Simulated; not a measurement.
# Bi2Se3, stacking variants

Take Bi₂Se₃ in the Bi2Te3 type structure (space group R-3m, No. 166; a = 4.082 Å, c = 27.664 Å (hexagonal axes)) as the base.

Each stacking is fully relaxed; a/√3 is a third of the long diagonal of a hexagonal layer's cell, and shifts in brackets are in units of the in-plane vectors.

All numbers come from PBEsol-D3(BJ) (PAW, scalar-relativistic without spin-orbit coupling), earlier PAW set.

Notes on the quantities. gap character: in this cell's own zone, which can be folded.

```csv
case,gap character,band gap,volume per atom
base,–,zero,26.61 Å³
"one layer a cell, next layer shifted by a/√3 one way, start R-3m",–,0.40 eV,29.15 Å³
"two layers a cell, second turned by 180° and shifted by a/√3 one way, start P6_3mc",direct at Γ,0.19 eV,26.89 Å³
"two layers a cell, second shifted by a/√3 one way, start P-3m1",direct at Γ,0.25 eV,27.91 Å³
"one layer a cell, next layer not shifted, start P-3m1",direct at Γ,0.11 eV,27.32 Å³
"two layers a cell, second turned by 180° and not shifted, start P6_3/mmc","indirect, Γ–M (29 % along) → Γ",0.41 eV,29.30 Å³
```

Spin-orbit coupling, missing from the scalar runs, can matter with Bi. Stability against distortions was not tested. The final runs are not spin-polarised. Gaps under 0.05 eV, about the width of the smearing, are given as zero. The zero or small gap of Bi2Se3 can change with the level of theory. Labels are those of the standard path for the cell's own space group.
